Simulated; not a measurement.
## A Al vacancy (surface) in a 2x2 cell of the 1x1 (0001) surface of corundum (cut with top plane Al)

Host crystal: corundum, with a band gap (PBE, scalar-relativistic without spin-orbit coupling).

Method: PBE (plane waves to 420 eV, PAW).

Set-up: 79 atoms, 6.7 Å thick at the start (thin: gaps and levels are the slab's own); mesh 3x3x1; 0.01 eV smearing; dipole correction on; 16 atoms held, the rest relaxed; symmetry of the start imposed; spin-polarised from one start with parallel moments (other orders not tried), ending with about 3.0 μB a cell; orders that need a larger cell were not tried, no spin-orbit, no U.

| Quantity | Result |
|---|---|
| formation energy against fcc Al | 10.33 eV |
| gap of the slab on its k-mesh | 0.68 eV |
| highest filled level below the top vacuum level | 6.96 eV |
| change of the step from the bottom to the top vacuum level, against the clean slab | 0.53 eV |
| energy released by relaxation | 0.15 eV |
| magnetic moment of the cell | 3.00 μB |
| largest move of a host atom | 0.06 Å |
